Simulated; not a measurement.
Starting geometry of a relaxation of a model of amorphous Ge$_{12}$N$_{12}$Te$_{36}$, as a machine-learned potential (CHGNet) left it. It is a model cell: composition and starting density were chosen by hand, and all elements were melted together.

```
GeNTe3
1.0
   11.86623     0.00000     0.00000
    0.00000    11.86623     0.00000
    0.00000     0.00000    11.86623
Ge N Te
12 12 36
Direct
  0.02999   0.16383   0.05788
  0.55623   0.86691   0.53223
  0.33850   0.77271   0.45338
  0.94294   0.88262   0.85622
  0.11902   0.08437   0.29426
  0.57340   0.22153   0.24696
  0.62323   0.16861   0.50430
  0.39998   0.04449   0.34537
  0.48996   0.61408   0.64984
  0.80751   0.33077   0.17489
  0.78621   0.11271   0.04921
  0.18760   0.83266   0.94254
  0.73763   0.17989   0.20964
  0.46438   0.73530   0.54976
  0.11977   0.19638   0.18371
  0.11213   0.94817   0.22551
  0.97459   0.11198   0.36664
  0.91632   0.05071   0.13459
  0.54008   0.12067   0.36842
  0.77396   0.14202   0.44869
  0.25413   0.09980   0.38188
  0.04397   0.89361   0.97981
  0.88415   0.25293   0.05152
  0.44379   0.89903   0.40707
  0.73437   0.81908   0.97737
  0.69120   0.64842   0.31923
  0.39690   0.06092   0.11980
  0.44322   0.40375   0.37148
  0.24539   0.49499   0.45878
  0.68494   0.36217   0.65265
  0.54134   0.83596   0.25660
  0.09391   0.21459   0.68331
  0.87947   0.09340   0.73753
  0.82181   0.05620   0.30871
  0.25102   0.56122   0.69708
  0.80184   0.80938   0.55830
  0.07918   0.63766   0.17236
  0.73013   0.64399   0.71107
  0.92563   0.22165   0.49432
  0.22989   0.12479   0.85338
  0.00857   0.74689   0.45888
  0.50593   0.78461   0.88408
  0.26384   0.29433   0.14792
  0.07317   0.68616   0.78365
  0.54931   0.35712   0.95813
  0.31627   0.70587   0.21210
  0.15269   0.88329   0.58084
  0.65182   0.03623   0.71682
  0.90929   0.36935   0.90951
  0.32269   0.93009   0.75451
  0.98393   0.88900   0.14767
  0.78749   0.45625   0.44726
  0.98417   0.46359   0.29283
  0.61804   0.50791   0.14444
  0.56223   0.12046   0.93216
  0.28050   0.24711   0.47869
  0.14817   0.39976   0.96596
  0.34766   0.64242   0.98245
  0.46192   0.37732   0.73111
  0.82054   0.60056   0.94202
```

Computed with PBE-D3(BJ), scalar-relativistic without spin-orbit coupling, PAW (unnamed code default set, large-core Te) (plane waves to 420 eV). Sampling: one k-point at (1/4, 1/4, 1/4); Fermi-Dirac width 0.05 eV; no spin polarisation. One k-point is coarse where levels lie close to the Fermi energy, as here: forces can move by some tenths of an eV/Å on a denser mesh. The cell may change its volume and shape.

Bonds are counted up to Ge-Ge 2.81 Å, Ge-N 2.34 Å, Ge-Te 3.02 Å, N-N 1.70 Å, N-Te 2.32 Å, Te-Te 3.23 Å. Two cations that share two anions don't count as bonded, nor two that share one unless they lie closer than Ge-Ge 2.57 Å, Ge-Te 2.76 Å, Te-Te 2.95 Å.

**Question.** What does the relaxation do?

**Answer.** The energy falls by 183 meV/atom in 71 steps, and the largest force component goes from 1.14 to 0.026 eV/Å. Self-consistency was reached. The volume changes by -6.1 %, to 1569.0 Å³ (the energy change holds a step of up to some meV/atom where a fresh plane-wave basis is taken at the new cell). Stress components of up to 0.1 GPa stay. Mean coordination at one set of cut-offs: Ge 3.58 to 3.92, N 3.17 to 3.00, Te 2.97 to 2.86. A later run seeded with moments lost them.

**Question.** Which 6 atoms move most, and how (Å, apart from the cell's own change and a common shift)?

**Answer.** 
```
atom     dx     dy     dz
----  -----  -----  -----
Te48  -1.68  -0.24  -0.64
Te50   0.02  -0.07   1.52
Te41   1.20   0.74  -0.33
Te42  -0.41  -1.15  -0.75
Te59  -0.68  -1.19   0.09
Te35  -1.07  -0.75   0.03
```
